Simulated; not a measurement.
## PtSe2, response to strain

The parent structure is PtSe2 in the CdI2 type structure (space group P-3m1, No. 164; a = 3.735 Å, c = 5.204 Å; layered, stacked along the Cartesian z axis; relaxed with 0.1 eV smearing). Axes: x lies along a and z along c of the hexagonal cell.

Strains are applied to the cell and any free atomic positions relax; under biaxial strain the out-of-plane vector relaxes too.

Method: r2SCAN+rVV10, PAW, cutoff 500 eV, without spin-orbit coupling, earlier PAW set.

Notes on the quantities. pressure: mean of the normal stresses, compression positive.

```tsv
variant	band gap	volume per atom	pressure
base	zero	20.95 Å³	0.0 GPa
biaxial strain −4.76 %, plane normal [001], relaxed out of plane	0.73 eV	21.50 Å³	5.1 GPa
biaxial strain −2.91 %, plane normal [001], relaxed out of plane	0.41 eV	21.41 Å³	3.0 GPa
isotropic strain −0.49 %	zero	20.65 Å³	1.1 GPa
```

Spin-orbit coupling, missing from the scalar runs, can matter with Pt. Whether these cells are dynamically stable was not tested. All final runs are without spin polarisation. Bulk PtSe2 is known as a semimetal, in line with the zero gap of the unstrained cell; the sizes of the gaps under strain depend on the functional.
